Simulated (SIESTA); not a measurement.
Input and output of a self-consistent single point for BaTiO3 (P4mm, 5 atoms in the cell) (SIESTA).

Method: GGA PBE, numerical atomic orbitals TZDP, PseudoDojo PBE standard norm-conserving potentials (rewritten from UPF to PSML) run with SIESTA.

```
CELL_PARAMETERS angstrom
      4.01200     0.00000     0.00000
      0.00000     4.01200     0.00000
      0.00000     0.00000     4.01200
ATOMIC_POSITIONS crystal
  Ba 0.00000 0.00000 0.01246
  Ti 0.50000 0.50000 0.50000
  O  0.50000 0.00000 0.50000
  O  0.00000 0.50000 0.50000
  O  0.50000 0.50000 0.00000
```

Reference input (self-consistent single point, DFT, GGA PBE, numerical atomic orbitals DZP, PseudoDojo PBE standard norm-conserving potentials (rewritten from UPF to PSML)): XC.functional = GGA; XC.authors = PBE; potentials = PseudoDojo PBE standard; PAO.BasisSize = DZP; PAO.EnergyShift = 0.01 Ry; MeshCutoff = 400 Ry; kgrid.MonkhorstPack = 2 2 2; OccupationFunction = FD; ElectronicTemperature = 0.01 eV; MaxSCFIterations = 150; SCF.Mixer.Method = Pulay; SCF.Mixer.Weight = 0.2. This run's input differs from it in these lines:

```diff
@@ -28,3 +28,3 @@
 XC.authors                   PBE
-PAO.BasisSize                DZP
+PAO.BasisSize                TZDP
 PAO.EnergyShift              0.01 Ry
```

Output (repeated stretches shortened):

```
reinit: Reading from file input.fdf

reinit: System Name: BaTiO3
reinit: System Label: siesta

POLgen: Polarization orbital for state 2p
Split-norm parameter is too small, (degenerate 2nd zeta):   0.150000
stopping program

Stopping Program from Node:    0
Stopping Program from Node:    0
```

The program stopped before any SCF iteration, while it generated the basis of O: TZDP asks for a second zeta of the polarization orbital, and the split norm of 0.15 was too small to make one. 

The starting cell has typed, rounded lattice constants, without a prior relaxation at this level. Its lattice was rescaled by up to half a per cent. One atom was moved a little off its site on purpose.
